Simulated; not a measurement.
Antifluorite K2Te, treated with Hartree–Fock (plane waves, PAW).

Settings: plane-wave cutoff 460 eV, 6×6×6 k mesh, Fermi–Dirac smearing 0.01 eV, scalar-relativistic PAW data made under PBE.

The direct gap at Γ against volume; x = 100 ln(V/50.840 Å³). One gap is withheld.

| V (Å³/atom) | x | gap (eV) |
|---|---|---|
| 48.298 | -5.13 | ? |
| 49.884 | -1.90 | 7.665 |
| 50.840 | 0.00 | 7.593 |
| 52.111 | 2.47 | 7.501 |
| 53.382 | 4.88 | 7.412 |

**Question.** Fit a straight line to the rows shown, give the volume deformation potential and predict the withheld gap.

**Answer.** Means of the 4 rows: x̄ = 1.363, ȳ = 7.5427 eV. Σ(x − x̄)(y − ȳ) = -0.9735 and Σ(x − x̄)² = 26.100, so the slope is -0.0373 eV per unit of x, and dE_g/d ln V = -3.7 eV. At x = -5.13: 7.5427 + (-0.0373) × (-5.13 − (1.363)) = 7.785 eV. The run gives 7.790 eV, 0.005 eV above the line.

Spin–orbit coupling is not included; with these elements it can move the gap by several tenths of an eV or more.

Note: the cell is over a tenth larger in volume than the published one, as expected of Hartree–Fock, which leaves out correlation and with it the dispersion attraction between the large, soft ions; the relaxation could not lower the start's symmetry, so the cell can be a saddle point above a distorted one.
